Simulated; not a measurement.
zinc blende AlN, (110) cell (AlN held in this type, which need not be the stable form), on its own PBE lattice.

```yaml
crystal:
  lattice:
    - [3.11347, 0.00000, 0.00000]
    - [0.00000, 4.40308, 0.00000]
    - [0.00000, 0.00000, 3.11347]
  atoms:
    - { symbol: Al, position: [0.00000, 0.00000, 0.00000] }
    - { symbol: N, position: [0.50000, 0.25000, 0.00000] }
    - { symbol: Al, position: [0.50000, 0.50000, 0.50000] }
    - { symbol: N, position: [0.00000, 0.75000, 0.50000] }
```

Levels used, each named beside its values: PBE (plane waves to 420 eV, PAW); r2SCAN (plane waves to 500 eV, PAW); PBE with spin-orbit coupling (plane waves to 420 eV, PAW); HSE06 (plane waves to 420 eV, PAW); HSE06 with spin-orbit coupling (plane waves to 420 eV, PAW). Geometries and values that name no level are of the first. Values not marked SOC have no spin–orbit coupling; PBE gaps are too small against experiment. Its k-point mesh 10×7×10, Fermi–Dirac width 0.01 eV. HSE06 ran on meshes of its own (6×5×6, 5×4×5); its edges and gaps are taken over the mesh and over extra points off it, mostly where PBE has its edges.

All levels ran on one geometry.

```csv
level,mesh,gap (eV),valence edge over the mean potential (eV),conduction edge (eV)
PBE,10×7×10,3.31,3.43,6.75
r2SCAN,10×7×10,3.92,3.17,7.09
HSE06,6×5×6,4.53,2.50,7.03
PBE+SOC,10×7×10,3.31,3.44,6.75
HSE06+SOC,5×4×5,4.52,2.51,7.03
```

Q: How far does the split-off band lie under the valence top at Γ?

A: 0.02 eV (PBE+SOC), 0.02 eV (HSE06+SOC).
